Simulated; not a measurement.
Adsorption energy and surface dipole of H on the 1x1 (10-10) surface of wurtzite ZnO (cut with top plane O + Zn), one in a 2x1 cell, started at the site 'over O at depth 0.9 Å', worked from the runs' numbers; total energies count from the potentials' own zero.

Host crystal: wurtzite ZnO, with a band gap (PBE, scalar-relativistic without spin-orbit coupling).

Method: PBE (plane waves to 420 eV, PAW).

Set-up: 33 atoms, 9.4 Å thick at the start under the adsorbate (thin: gaps and levels are the slab's own); mesh 3x4x1; 0.01 eV smearing; dipole correction on; 16 atoms held, the rest relaxed; start symmetry kept, larger cells not searched; spin-polarised, ending with about 0.8 μB a cell, a value that depends on the mesh; orders that need a larger cell were not tried, no spin-orbit, no U, no dispersion correction. The slab shows no gap over 0.04 eV on its mesh. It is one chosen start, not shown to be the lowest state of the adsorbate: H ended 1.44 Å from the nearest O and 1.90 Å from two Zn, too far from O for a normal O–H bond, so the energy is not that of a surface hydroxyl.

```csv
quantity,value
slab with the adsorbate,-62199.558 eV
"clean slab, same cell and mesh",-62185.886 eV
"reference, ½ H2(g)",-15.872 eV
area of the cell,34.72 Å²
change of the step from the bottom to the top vacuum level,0.021 eV
```

### Question
What is the adsorption energy against this reference?

### Answer
E(slab + adsorbate) − E(slab) − E(reference) = 2.20 eV, so in this state the adsorbate is less stable than in the reference, at a coverage of 2.88 a nm².
